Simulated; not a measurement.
A user runs the unnamed code on a (101) slab of Zr (cut from a parent of space group no. 194; 6 atoms in the cell) and asks whether the run is sound. The aim is a self-consistent single point with DFT, LDA (PW92), plane waves, default PAW files made with PBE.

Cell that was meant: a = 3.2392 Å, b = 6.1028 Å, c = 22.9867 Å, α = 90.00°, β = 90.00°, γ = 74.61°.

Part of the input:

Unnamed-code input:
```yaml
    - { symbol: Zr, position: [0.882102, 0.677806, 0.563812] }
    - { symbol: Zr, position: [0.259542, 0.994172, 0.650805] }
basis:
  ecutwfc: 170.0
kpoints:
  mp_grid: { grid: [9, 5, 1] }
hamiltonian:
```

Output (repeated stretches shortened):

```
   [... lines left out ...]
k-points: 23 of 45 (time reversal used)
PAW frozen core: Zr, regenerated for the run's functional, and the local potential with it
Initial density: superposition of atomic densities (neutral atoms: chi_scale 0, normalization atom), corrected by the library's trained network
Initial wavefunctions: pseudopotential atomic-orbital guess
Eigensolver: davidson
Functional: x = slater, c = lda
SCF iter   1: F=—  HF=-24437.187368 eV  |F-HF|=—  |Δ(HF+E_count)|=         —  Δρ=3.56e-2  dr2=4.73e0  ethr=1.77e-3  ⟨swp⟩=9.0  Hψ=4932  notcnv=0
all-band conjugate gradients solve this SCF's bands
preconditioner: auto → LDOS
SCF iter   2: F=—  HF=-24436.080317 eV  |F-HF|=—  |Δ(HF+E_count)|=    1.11e0  S|Δr|=    0.00e0  Δρ=1.08e-2  dr2=6.02e-1  ethr=1.77e-3  ⟨swp⟩=2.3  Hψ=2216  notcnv=0  defer=1
   [... lines left out ...]
SCF iter   7: F=—  HF=-24435.865079 eV  |F-HF|=—  |Δ(HF+E_count)|=   1.93e-8  S|Δr|=    0.00e0  Δρ=1.92e-5  dr2=7.34e-6  ethr=7.52e-8  ⟨swp⟩=2.0  Hψ=1309  notcnv=0  defer=1
SCF iter   8: F=—  HF=-24435.865080 eV  |F-HF|=—  |Δ(HF+E_count)|=   4.05e-8  S|Δr|=    0.00e0  Δρ=8.34e-6  dr2=1.05e-6  ethr=1.02e-8  ⟨swp⟩=2.3  Hψ=1376  notcnv=0  defer=1
SCF iter   9: F=-24435.865079 eV  HF=-24435.865079 eV  |F-HF|=4.12e-8  |Δ(HF+E_count)|=   6.37e-8  S|Δr|=    0.00e0  Δρ=2.35e-6  dr2=7.53e-8  ethr=1.39e-10  ⟨swp⟩=7.8  Hψ=4632  notcnv=0
SCF 1 converged in 9 iterations: F = -24435.865079 eV  dr2 = 7.53e-8
Stability not checked (fill_not_monotonic)
Free energy (F): -24435.865079 eV
Internal energy: -24435.855385 eV  (E = F + TS)
E sigma→0 (E₀):  -24435.861848 eV
Entropy (-TS):   -0.009694 eV (-1.616 meV/atom)
Fermi energy:    2.143705 eV
--- Forces (eV/Å), atoms counted from 1 ---
  atom   1  Zr    -0.06314539    -0.01628468     1.55464762
  atom   2  Zr     0.44254781    -0.46940490    -0.22393451
  atom   3  Zr    -0.56031883     0.32537833    -0.66596503
   [... lines left out ...]
  atom   6  Zr    -0.17707967     0.17104929    -1.23353528
--- Stress (GPa, compression-positive) ---
       -3.269758      -0.040458      -0.008985
       -0.040458      -2.909175       0.435951
       -0.008985       0.435951      -3.032425
  P = ⅓ Tr σ = -3.0705 GPa (-30.705 kbar)
  The stress holds the Pulay correction. Without it, at fixed plane waves, as pw.x and ABINIT print it: P = -35.3163 GPa
```

Question: Is anything amiss in this input, and did it matter?

Answer: The run is not sound. The fault is a basis or grid far too coarse for these potentials. Far below the cutoff that the potentials were made for, the basis cannot represent the orbitals near the nuclei, and energies, forces and above all the stress go wrong. To fix it, restore the cutoff that the potentials need and check convergence. The run converged in 9 iterations without an error; against the sound input the free energy goes up by 3.72 eV/atom and the largest force goes from 1.792 to 1.556 eV/Å.

The sound input it was made from differs as follows (other fixes are possible):
```diff
-  ecutwfc: 170.0
+  ecutwfc: 420.0
```

With that input, the run converged in 8 iterations: free energy E − TS (on the zero of these files) -24458.1820 eV; Fermi level (on the code's own zero) 2.12 eV; pressure averaged over the cell with its vacuum -4.16 GPa; largest force (vector length) 1.792 eV/Å (DFT, LDA (PW92), plane waves, default PAW files made with PBE).

On the sound input: the starting cell comes from a database of computed structures (which also holds hypothetical and non-ambient phases and stackings), without a prior relaxation at this level. The slab is cut from that crystal, and its faces are unrelaxed. Its atoms were displaced at random. Forces in this geometry exceed 1 eV/Å.
